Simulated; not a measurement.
The reference is Li$_{2}$O$_{2}$ (space group P6_3/mmc, No. 194; a = 3.123 Å, c = 7.565 Å; with O–O pairs, as in a peroxide).

Modification: a hydrostatic pressure of 5 GPa.

Levels (PAW): PBEsol (420 eV, no spin-orbit coupling); r2SCAN (500 eV, without spin-orbit coupling); HSE06 (420 eV, no spin-orbit coupling).

One geometry, relaxed with PBEsol, under each level:

| level | band gap | lowest conduction level above the VBM at special points | pressure |
|---|---|---|---|
| PBEsol | 2.28 eV | Γ 2.28 eV; M 3.14 eV; L 3.41 eV; A 3.47 eV | 4.99 GPa |
| r2SCAN | 2.99 eV | Γ 2.99 eV; M 3.87 eV; L 4.18 eV; A 4.24 eV | 5.05 GPa |
| HSE06 | 4.63 eV | Γ 4.63 eV; M 5.56 eV; L 5.92 eV | – |

Single points use the geometry relaxed with PBEsol. Their cutoffs differ, which shifts pressures a little. The hybrid gap comes from the SCF mesh plus the semilocal run's edge points and a few special points and is an upper bound. Load acts through the strain it causes; cell and atoms are relaxed under it. Whether these cells are dynamically stable was not tested. No other phases were tried under pressure.
